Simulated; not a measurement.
## Worked example: self-consistent single point of Cr (P4/nmm, 2 atoms in the cell) in the unnamed code

Method: PBE (plane waves, PAW; the unnamed code).

Input as run:

Unnamed-code input:
```yaml
crystal:
  lattice:
    - [2.871360, 0.000000, 0.000000]
    - [0.000000, 2.871360, 0.000000]
    - [0.000000, 0.000000, 2.871360]
  atoms:
    - { symbol: Cr, position: [0.000000, 0.000000, 0.017413], spin: 1.5 }
    - { symbol: Cr, position: [0.500000, 0.500000, 0.500000], spin: -1.5 }
basis:
  ecutwfc: 420.0
kpoints:
  mp_grid: { grid: [11, 11, 11] }
hamiltonian:
  xc: pbe
  pseudopotentials: { kind: paw }
magnetization:
  spin_polarized: true
scf:
  occupations: { method: fermi_dirac, width: 0.1 }
output:
  forces: true
  eigenvalues: true
  stress: true
```

Output (repeated stretches shortened):

```
WARN dft: RAYON_NUM_THREADS=1 ignored (pool sized by the plan → 1); use --threads N
Pseudopotentials: kind: paw
Pseudopotential: Cr, paw, valence charge 14
Crystal: 2 atoms, lattice volume = 23.674 Å³
Basis set: ecut = 420 eV, 461 PW (Γ), exchange–correlation on 40×40×40 points (8 copies of the dense FFT grid, shifted against one another)
Bands: 20, of which v1, the nominal top of the filled ones, is band 14 counted from 1 (13 counted from 0)
Symmetry: 8 space group operations
Space group: P4mm (ITA 99), of the structure as read, at distance tolerance 2.9e-5 Å
Magnetic group: BNS 129.413 (UNI 1073), of the structure as read, at distance tolerance 2.9e-5 Å
k-points: 126 of 1331 (time reversal used)
Initial density: superposition of atomic densities (chi_scale 0.1, normalization cell)
Starting moments: Σ|m| = 3 μB on 2 of 2 sites
Starting magnetic order: antiferromagnet; an inversion exchanges its spin sublattices: spin-degenerate at every k-point
Initial wavefunctions: pseudopotential atomic-orbital guess
Eigensolver: davidson
Functional: x = pbe(κ = 0.804, μ = 0.2195149727645171), c = pbe(β = 0.06672455060314922)
SCF iter   1: F=—  HF=-6760.720454 eV  |F-HF|=—  |Δ(HF+E_count)|=         —  Δρ=1.52e-1 (↑1.52e-1 ↓1.52e-1)  dr2=1.12e1  dr2_m=1.87e0  M=-0.000 μB ∫|m|=0.585 μB  β_m=0.30  ethr=3.10e-3  ⟨swp⟩=3.5  Hψ=17184  notcnv=0
Mixer restart at iter 1: flushing history
all-band conjugate gradients solve this SCF's bands
preconditioner: auto → none
SCF iter   2: F=—  HF=-6756.881522 eV  |F-HF|=—  |Δ(HF+E_count)|=    3.84e0  Δρ=8.29e-2 (↑8.29e-2 ↓8.29e-2)  dr2=3.48e0  dr2_m=5.74e-1  M=0.000 μB ∫|m|=0.851 μB  β_m=0.46  ethr=3.10e-3  ⟨swp⟩=2.0  Hψ=11592  notcnv=0
SCF iter   3: F=—  HF=-6755.482794 eV  |F-HF|=—  |Δ(HF+E_count)|=    1.40e0  Δρ=2.13e-2 (↑2.13e-2 ↓2.13e-2)  dr2=5.17e-2  dr2_m=5.88e-2  M=-0.000 μB ∫|m|=1.536 μB  β_m=0.61  ethr=3.10e-3  ⟨swp⟩=2.2  Hψ=10428  notcnv=0
SCF iter   4: F=—  HF=-6755.502015 eV  |F-HF|=—  |Δ(HF+E_count)|=   1.92e-2  Δρ=1.64e-2 (↑1.64e-2 ↓1.64e-2)  dr2=3.20e-2  dr2_m=4.44e-2  M=0.000 μB ∫|m|=1.800 μB  β_m=0.75  ethr=1.85e-4  ⟨swp⟩=3.0  Hψ=12014  notcnv=0
SCF iter   5: F=—  HF=-6755.505359 eV  |F-HF|=—  |Δ(HF+E_count)|=   3.34e-3  Δρ=6.83e-3 (↑6.62e-3 ↓6.83e-3)  dr2=9.65e-4  dr2_m=9.42e-3  M=-0.000 μB ∫|m|=1.928 μB  β_m=0.82  ethr=1.14e-4  ⟨swp⟩=2.0  Hψ=8697  notcnv=0
SCF iter   6: F=—  HF=-6755.505112 eV  |F-HF|=—  |Δ(HF+E_count)|=   2.47e-4  Δρ=4.23e-3 (↑4.23e-3 ↓3.14e-3)  dr2=3.35e-4  dr2_m=2.94e-3  M=0.000 μB ∫|m|=2.012 μB  β_m=0.91  ethr=3.45e-6  ⟨swp⟩=2.1  Hψ=8149  notcnv=0
SCF iter   7: F=—  HF=-6755.505396 eV  |F-HF|=—  |Δ(HF+E_count)|=   2.84e-4  Δρ=4.66e-3 (↑5.12e-4 ↓4.66e-3)  dr2=5.50e-3  dr2_m=1.25e-3  M=-0.002 μB ∫|m|=2.056 μB  β_m=0.61  ethr=1.20e-6  ⟨swp⟩=2.1  Hψ=9197  notcnv=0
SCF iter   8: F=—  HF=-6755.504982 eV  |F-HF|=—  |Δ(HF+E_count)|=   4.14e-4  Δρ=9.48e-4 (↑6.00e-4 ↓9.48e-4)  dr2=4.37e-5  dr2_m=1.29e-4  M=-0.000 μB ∫|m|=2.105 μB  β_m=0.64  ethr=1.20e-6  ⟨swp⟩=2.0  Hψ=8898  notcnv=0
SCF iter   9: F=—  HF=-6755.504982 eV  |F-HF|=—  |Δ(HF+E_count)|=   1.79e-7  Δρ=6.80e-5 (↑6.45e-5 ↓6.80e-5)  dr2=2.44e-7  dr2_m=8.91e-7  M=-0.000 μB ∫|m|=2.126 μB  β_m=0.71  ethr=1.56e-7  ⟨swp⟩=2.1  Hψ=7057  notcnv=0
SCF iter  10: F=—  HF=-6755.504973 eV  |F-HF|=—  |Δ(HF+E_count)|=   8.96e-6  Δρ=2.23e-5 (↑2.23e-5 ↓1.91e-5)  dr2=4.67e-8  dr2_m=7.92e-8  M=0.000 μB ∫|m|=2.128 μB  β_m=0.81  ethr=8.72e-10  ⟨swp⟩=2.0  Hψ=8372  notcnv=0
SCF iter  11: F=—  HF=-6755.504973 eV  |F-HF|=—  |Δ(HF+E_count)|=   5.07e-8  Δρ=1.11e-5 (↑1.11e-5 ↓5.07e-6)  dr2=1.63e-8  dr2_m=1.34e-8  M=-0.000 μB ∫|m|=2.128 μB  β_m=0.77  ethr=1.67e-10  ⟨swp⟩=2.0  Hψ=8678  notcnv=0
SCF iter  12: F=—  HF=-6755.504973 eV  |F-HF|=—  |Δ(HF+E_count)|=   2.38e-9  Δρ=3.84e-6 (↑3.84e-6 ↓1.57e-6)  dr2=2.09e-9  dr2_m=1.44e-9  M=-0.000 μB ∫|m|=2.128 μB  β_m=0.89  ethr=5.83e-11  ⟨swp⟩=1.7  Hψ=6017  notcnv=0
SCF iter  13: F=-6755.504973 eV  HF=-6755.504973 eV  |F-HF|=1.33e-9  |Δ(HF+E_count)|=  5.09e-11  Δρ=1.42e-6 (↑8.07e-7 ↓1.42e-6)  dr2=1.38e-9  dr2_m=2.26e-11  M=-0.000 μB ∫|m|=2.128 μB  ethr=7.46e-12  ⟨swp⟩=1.0  Hψ=13026  notcnv=0
SCF 1 converged in 13 iterations: F = -6755.504973 eV  dr2 = 1.38e-9
SCF converged after 13 iterations
Magnetization: -0.0000 μB (14.0000 up, 14.0000 down)
Absolute magnetization: 2.1276 μB (∫|ρ↑−ρ↓|, with the PAW one-centre terms)
Spin contamination: 0.4279 ħ² per cell (⟨S²⟩ above its minimum at these occupations)
Per-site moments (μB) at R_I (Å): [(0.9872081342156167, 1.0139839013440068), (-0.9872096660228544, 1.0139839013440068)]
Free energy (F): -6755.504973 eV
Harris-Foulkes:  -6755.504973 eV  (|F-HF|=1.33e-9)
Internal energy: -6755.477967 eV  (E = F + TS)
E sigma→0 (E₀):  -6755.491470 eV
Entropy (-TS):   -0.027006 eV (-13.503 meV/atom)
Fermi energy:    18.875268 eV
--- Per-component energies (eV) ---
  E_band       = -301.830721
  E_kinetic    = 686.043765
  E_local      = -2395.643342  (includes V_loc(G=0)·N_el)
  E_nonlocal   = 157.422699
  E_hartree    = 1043.261728
  E_xc         = -280.140212
  E_vxc        = -357.406246  (∫ρ·V_xc dr)
  E_paw        = -2389.954695  (= ΣΔE_a)
  E_vpaw       = -478.771172  (= ΣTr[D̂ρ^β])
  E_aug_tail   = 0.000700  (compensation charges beyond the density's cutoff)
  E_ewald      = -3576.468611
  E_smearing   = -0.027006  (= −TS)
  E_closure    = 0.000000  (closes the sum)
  Σ components = -6755.504973   (vs F -6755.504973, Δ=0.00e0)
--- Forces (eV/Å), atoms counted from 1 ---
  atom   1  Cr     0.00000000     0.00000000    -0.28664116
  atom   2  Cr    -0.00000000     0.00000000     0.28664262
  max |Σ_I F_I| component: 1.47e-6 eV/Å
--- Stress (GPa, compression-positive) ---
       -1.321202       0.000000       0.000000
        0.000000      -1.321202       0.000000
       -0.000000       0.000000      -1.359813
  P = ⅓ Tr σ = -1.3341 GPa (-13.341 kbar)
  The stress holds the Pulay correction. Without it, at fixed plane waves, as pw.x and ABINIT print it: P = -1.4271 GPa
--- Band table (eV; the first three rows and the last of 252) ---
  k-point 0 ↑: bands = ["-53.2766", "-52.1618", "-24.6016", "-24.6016", "-24.6013", "-23.3953", "-23.3934", "-23.3934", "11.0951", "14.7311", "14.7443", "18.0009", "18.0158", "18.0158", "20.1054", "20.1322", "21.4607", "21.4607", "21.4771", "29.2653"]
  k-point 1 ↑: bands = ["-53.2737", "-52.1625", "-24.6079", "-24.5952", "-24.5952", "-23.4142", "-23.3984", "-23.3984", "11.2728", "14.8222", "14.8423", "18.0038", "18.0038", "18.0572", "20.0091", "20.1525", "21.2337", "21.2337", "21.4077", "28.4431"]
  k-point 2 ↑: bands = ["-53.2659", "-52.1645", "-24.6253", "-24.5777", "-24.5777", "-23.4648", "-23.4122", "-23.4122", "11.7890", "15.0906", "15.0988", "17.9801", "17.9801", "18.2208", "19.6537", "20.2839", "20.6843", "20.6843", "21.2089", "26.6484"]
  k-point 125 ↓: bands = ["-53.2104", "-52.1423", "-24.6636", "-24.6533", "-24.6508", "-23.5985", "-23.5948", "-23.5841", "16.2145", "16.3275", "16.3302", "16.9997", "17.0199", "17.0332", "20.0745", "20.0755", "20.8881", "20.8887", "27.2055", "28.2182"]
```

The run converged in 13 iterations.

The starting cell has typed, rounded lattice constants, without a prior relaxation at this level. Its lattice was rescaled by up to half a per cent. One atom was moved a little off its site on purpose. The magnetic order is the one reached from the typed start; others were not searched systematically. The unnamed code's pressure includes its estimate of the finite-basis (Pulay) stress.
